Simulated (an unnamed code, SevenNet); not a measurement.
Lattice parameter a of spinel CdAl2O4 at several levels of theory

No measured value is used here.

| level (code) | value (Å) |
|---|---|
| SevenNet-l3i5 (SevenNet) | 8.472 |
| LDA (unnamed code) | ___ |
| PBE (unnamed code) | ___ |
| PBE-D3(BJ) (unnamed code) | 8.410 |
| PBE-D4 (unnamed code) | 8.405 |
| rVV10 (unnamed code) | 8.481 |
| r²SCAN (unnamed code) | 8.375 |
| PBE0 (unnamed code) | 8.366 |

Problem. Fill in the missing entries.

Solution. 
- LDA (unnamed code), value (Å): 8.295
- PBE (unnamed code), value (Å): 8.465

Cutoffs and k meshes differ between the levels. The unnamed code's density-functional and Hartree–Fock values are scalar-relativistic unless marked +SOC, with PAW data made under PBE.

Machine-learned potentials (SevenNet-l3i5) are trained on DFT data, which may include these solids.
